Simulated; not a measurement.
Consider this model of molten Si₃₀N₄₀H₆. The frame is taken from the liquid, at a set temperature of 3300 K (mean kinetic temperature of the stretch 3777 K), run with the CHGNet potential and a short-range wall. N atoms were pushed apart under 1.9 Å during the dynamics, to hinder bonds among them. The volume is set by the preparation, not predicted. It is a model cell: composition and starting density were chosen by hand, and all elements were melted together. Formal charges leave 6 electrons over. Levels lie close to the Fermi energy in this frame, and no moments were tried. The stretch lasted under a few ps.

```xyz
76
Lattice="9.3589 0.0000 0.0000 0.0000 9.3589 0.0000 0.0000 0.0000 9.3589" Properties=species:S:1:pos:R:3 pbc="T T T"
Si     0.2854     0.3967     1.1515
Si     1.8690     3.1899     7.7470
Si     1.8865     4.7419     2.7686
Si     0.1873     7.6493     3.4333
Si     6.6326     8.4969     1.2604
Si     1.5430     2.7333     4.9591
Si     6.5106     1.0114     6.1405
Si     7.8742     6.4848     0.7049
Si     4.6210     8.1680     4.1518
Si     0.8800     6.1162     5.2903
Si     6.2518     1.9006     2.2286
Si     8.1415     2.9430     0.0628
Si     0.6406     2.9402     2.1697
Si     5.6864     2.6246     8.5898
Si     6.2596     5.1774     9.0459
Si     8.7308     1.0098     5.1148
Si     2.1028     8.0959     9.1795
Si     3.4353     5.0177     4.7154
Si     8.7572     3.6316     6.5454
Si     7.8566     8.3310     8.3750
Si     3.8503     3.4211     0.9359
Si     6.2428     6.4358     6.8262
Si     8.1756     4.2345     4.2318
Si     3.5741     6.2587     7.0544
Si     5.4770     5.6521     2.6054
Si     3.9114     2.1510     4.2239
Si     0.6740     5.3070     9.0170
Si     4.4198     7.0756     0.1050
Si     2.5324     0.1700     3.4846
Si     4.0216     9.1273     6.5957
N      2.2271     4.6866     8.5439
N      1.5803     0.2936     8.8995
N      4.6769     5.1312     1.1362
N      5.5631     1.0345     7.6230
N      2.5904     3.4228     6.1636
N      4.9422     5.3120     7.5635
N      8.0611     9.0746     0.4750
N      9.2281     2.9978     3.8370
N      3.0918     7.5409     1.1439
N      2.3965     1.9148     3.6826
N      7.6622     6.7697     8.0508
N      8.6765     5.2009     5.7520
N      3.1245     8.2409     7.7499
N      6.0545     4.4675     4.0004
N      0.7366     1.9557     6.3087
N      4.9802     0.5809     5.0576
N      7.4754     2.2735     5.6089
N      4.2466     6.3737     4.0212
N      7.8790     9.2175     6.4811
N      0.6557     7.1472     8.7506
N      6.9087     3.6441     7.9114
N      2.9334     8.9783     5.1030
N      7.6975     1.2110     2.9920
N      0.5691     7.8146     5.4677
N      0.2496     3.6192     8.1193
N      4.1862     3.4478     5.8173
N      4.7338     2.7317     2.6368
N      8.7422     4.9390     0.7712
N      6.6811     6.8754     2.0213
N      5.9207     7.9070     9.1512
N      3.8981     2.9032     8.3734
N      6.4407     2.5896     0.7656
N      9.0375     1.9279     1.0773
N      0.8116     9.2363     2.7251
N      6.6238     0.1980     2.9078
N      4.0627     9.0611     2.6847
N      0.5736     5.2325     3.5365
N      2.1092     3.7091     1.4796
N      2.4626     5.6863     5.9480
N      5.5335     7.8680     5.7409
H      5.5194     3.4860     4.1662
H      3.9793     3.7342     7.9831
H      1.6537     8.4148     4.8874
H      8.6767     0.7264     3.4271
H      7.0142     8.7491     6.0487
H      2.1995     1.1241     9.1433
```

Calculation: PBE, scalar-relativistic without spin-orbit coupling (plane waves to 420 eV, PAW). Sampling: the zone centre alone; Fermi-Dirac width 0.1 eV; no spin polarisation. One k-point is coarse where levels lie close to the Fermi energy, as here: forces can move by some tenths of an eV/Å on a denser mesh.

Problem. What static pressure (without the ions' kinetic part) does the frame have on this sampling and cutoff?

Solution. -0.45 GPa

Problem. List the forces that the calculation returns.

Solution. 
| atom | Fx | Fy | Fz |
|---|---|---|---|
| Si1 | 0.48 | -2.17 | -2.78 |
| Si2 | 1.62 | 0.01 | -1.16 |
| Si3 | 5.15 | 2.63 | 1.61 |
| Si4 | -1.51 | 0.75 | 0.52 |
| Si5 | -2.05 | 1.01 | 3.52 |
| Si6 | -2.07 | -0.98 | 0.96 |
| Si7 | -4.25 | 1.64 | 2.50 |
| Si8 | 0.00 | -3.17 | 0.10 |
| Si9 | -1.50 | 1.38 | 1.58 |
| Si10 | -1.13 | 0.17 | 0.38 |
| Si11 | -1.53 | -1.93 | 3.58 |
| Si12 | -0.66 | 3.87 | -1.77 |
| Si13 | -1.04 | -1.70 | -0.18 |
| Si14 | -1.01 | -5.10 | -4.73 |
| Si15 | -1.20 | -1.76 | -0.69 |
| Si16 | 1.32 | 1.09 | 3.33 |
| Si17 | -0.03 | -2.13 | -0.86 |
| Si18 | 1.52 | -1.19 | -1.25 |
| Si19 | -1.87 | -3.29 | 2.17 |
| Si20 | 0.33 | 2.34 | -4.01 |
| Si21 | -0.32 | 2.50 | 1.67 |
| Si22 | 0.52 | 0.98 | -2.10 |
| Si23 | -2.54 | 2.31 | -0.03 |
| Si24 | -2.15 | 1.76 | 3.51 |
| Si25 | -0.25 | 0.30 | 2.83 |
| Si26 | 7.14 | 0.05 | 1.09 |
| Si27 | 1.41 | 1.18 | -1.69 |
| Si28 | -1.60 | 0.67 | 1.37 |
| Si29 | 1.03 | -1.31 | -1.07 |
| Si30 | 2.06 | 1.24 | -2.18 |
| N31 | 0.91 | 2.47 | 0.27 |
| N32 | -2.79 | 3.68 | 4.14 |
| N33 | 0.42 | -1.20 | -1.21 |
| N34 | 0.17 | 0.81 | -0.15 |
| N35 | 2.11 | -2.61 | -1.71 |
| N36 | 2.13 | 3.10 | -0.03 |
| N37 | 2.11 | 0.75 | 1.45 |
| N38 | 3.09 | -3.00 | -1.63 |
| N39 | 0.77 | -0.95 | -1.91 |
| N40 | -2.92 | -0.16 | 0.08 |
| N41 | -0.83 | -4.80 | -2.42 |
| N42 | 0.22 | -2.42 | -0.29 |
| N43 | 2.43 | -3.57 | -1.20 |
| N44 | 3.38 | -0.07 | -0.87 |
| N45 | -2.05 | 0.50 | -1.53 |
| N46 | 1.19 | 2.82 | 0.50 |
| N47 | 2.36 | 2.75 | -0.15 |
| N48 | 1.85 | 0.30 | -3.12 |
| N49 | -0.97 | 0.49 | 1.03 |
| N50 | 0.10 | -1.39 | 1.54 |
| N51 | 1.30 | 1.11 | 2.15 |
| N52 | -1.77 | -1.47 | -1.38 |
| N53 | -0.92 | -0.78 | 0.12 |
| N54 | 0.42 | -1.67 | -4.81 |
| N55 | -4.06 | 0.41 | 0.09 |
| N56 | -3.73 | 1.23 | -4.00 |
| N57 | -0.77 | -1.53 | -0.51 |
| N58 | 0.14 | -1.54 | 0.57 |
| N59 | 0.15 | -0.97 | 1.05 |
| N60 | -2.18 | 1.42 | 0.96 |
| N61 | 0.61 | -5.55 | 6.63 |
| N62 | 1.97 | 0.24 | -1.91 |
| N63 | 2.14 | 3.74 | 0.50 |
| N64 | 2.06 | -0.43 | -0.09 |
| N65 | -1.18 | 0.28 | -2.96 |
| N66 | -1.34 | -0.08 | 0.94 |
| N67 | -2.74 | 3.60 | 2.78 |
| N68 | -0.59 | -1.63 | 0.30 |
| N69 | -1.04 | 2.30 | -1.06 |
| N70 | -0.51 | -1.86 | 3.13 |
| H71 | 2.23 | 2.74 | -0.74 |
| H72 | 0.23 | 5.79 | -2.32 |
| H73 | 0.44 | -0.72 | 2.99 |
| H74 | -1.12 | 0.81 | -1.01 |
| H75 | 1.11 | -2.75 | -0.17 |
| H76 | -0.41 | -1.33 | -0.28 |
(forces in eV/Å)
